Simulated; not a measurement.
Migration barriers of vacancies in oxides: PBE bands (plane waves to 420 eV, PAW, climbing-image NEB) beside the CHGNet universal potential on its own band (it has no charge state). Forward barriers of single hops from the lowest site run, static nuclei, no finite-size correction. The rows are a random draw from the bands that converged and passed our checks of state and shape. Saddle orders were checked for a part of the study's bands only and are not shown. Vacancies start on their lattice site; split forms were not set up. Charge states are imposed. Spin-orbit coupling is left out.

| Defect | Route | Hop (Å), direction in the unit cell | End over start, densest mesh run (eV) | Cell and PBE mesh | CHGNet k-points | PBE (eV) |
|---|---|---|---|---|---|---|
| Sr vacancy in orthorhombic SrSnO3, charge -2 | a nearby Sr jumps into the vacancy | 3.96 along (0.49, 0.00, -0.47) | 0.00 | 80 sites, one k-point at (0.250, 0.250, 0.250) | none | 3.15 |
| Sn vacancy in rutile SnO2, charge -4 | a nearby Sn jumps into the vacancy | 3.07 along (0.00, 0.00, -0.95) | 0.00 | 72 sites, one k-point at (0.250, 0.250, 0.250) | none | 2.71 |
| O vacancy in monoclinic HfO2, charge +2 | a nearby O jumps into the vacancy | 2.27 along (0.14, 0.31, -0.25) | 0.00 | 96 sites, Γ | none | 0.80 |
| O vacancy in hexagonal La2O3, charge +2 | a nearby O jumps into the vacancy | 2.38 along (0.55, 0.27, 0.24) | 0.00 | 90 sites, Γ | none | 0.67 |
| Zn vacancy in spinel ZnGa2O4, charge -2 | a nearby Zn jumps into the vacancy | 3.60 along (-0.25, -0.25, -0.25) | 0.00 | 56 sites, Γ | none | 0.72 |
| Ga vacancy in beta Ga2O3, charge -3 | a nearby Ga jumps into the vacancy | 2.91 along (0.00, 0.94, 0.00) | 0.00 | 120 sites, Γ | none | 1.45 |
| O vacancy in ferroelectric LiNbO3, charge +2 | a nearby O jumps into the vacancy | 2.42 along (0.33, -0.20, 0.00) | 0.00 | 120 sites, Γ | none | 0.75 |
| O vacancy in corundum, charge +2 | a nearby O jumps into the vacancy | 2.88 along (-0.30, -0.69, 0.00) | 0.00 | 120 sites, Γ | none | 2.63 |

Q: What does CHGNet give for each row, and how does it differ from PBE over these rows?

A: In the order of the rows: 2.70, 2.06, 0.80, 0.61, 0.65, 1.08, 0.70, 2.23 eV. Against PBE it lies higher in 0 of 8 rows and lower in 4 (differences over 0.07 eV). The mean difference is -0.26 eV (median -0.22) and the mean size 0.26 eV; the largest, -0.65 eV, is in row 2.
